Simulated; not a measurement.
HfO2: response to strain

The parent structure is HfO$_{2}$ in the fluorite structure (space group Fm-3m, No. 225).

```yaml
crystal:
  lattice:
    - [0.00000, 2.52923, 2.52923]
    - [2.52923, 0.00000, 2.52923]
    - [2.52923, 2.52923, 0.00000]
  atoms:
    - { symbol: Hf, position: [0.00000, 0.00000, 0.00000] }
    - { symbol: O, position: [0.25000, 0.25000, 0.25000] }
    - { symbol: O, position: [0.75000, 0.75000, 0.75000] }
```

Cartesian axes are those of the cell as printed.

Strains are applied to the cell and any free atomic positions relax; under stress the whole cell relaxes.

Computed with r2SCAN (PAW; 500 eV plane waves; without spin-orbit coupling).

Candidates:
(a) isotropic strain +2.45 %
(b) uniaxial stress, 2 GPa tension along x
(c) strain tensor (xx, yy, zz, yz, xz, xy) = (+1.28, −0.32, +0.49, +0.39, −1.09, +1.29) %
(d) uniaxial strain ε_yy = +3.74 %

Notes on the quantities. energy relative to the base: free energy F.

Q: Order them by energy relative to the base, lowest first.

A: (b) uniaxial stress, 2 GPa tension along x (+0.2 meV/atom), (c) strain tensor (xx, yy, zz, yz, xz, xy) = (+1.28, −0.32, +0.49, +0.39, −1.09, +1.29) % (+6.8 meV/atom), (d) uniaxial strain ε_yy = +3.74 % (+27 meV/atom), (a) isotropic strain +2.45 % (+46 meV/atom)

Beyond what the load breaks, stability against distortions was not tested. This is not the structure that HfO2 has at room temperature and ambient pressure.
